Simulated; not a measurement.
Consider Ru in the hcp (Mg type) structure (space group P6_3/mmc, No. 194; a = 2.7219 Å, c = 4.2940 Å; relaxed with 0.1 eV smearing). Axes: x lies along a and z along c of the hexagonal cell.

The values are results of PBE, without spin-orbit coupling, not measurements.

Before the change:

The pressure comes out as 0.0 GPa. The band gap is zero.

Now apply this change: a pure shear with ε_xz = ε_zx = 0.0143, atoms relaxed at fixed cell.

### Question
Predict the new pressure.

### Answer
The pressure (mean of the normal stresses, compression positive) goes from zero to 0.2 GPa.

### Question
Estimate the effect on the band gap.

### Answer
The band gap remains zero.

The cells carry an imposed strain or load. Stability against distortions was not tested. The final runs are not spin-polarised.
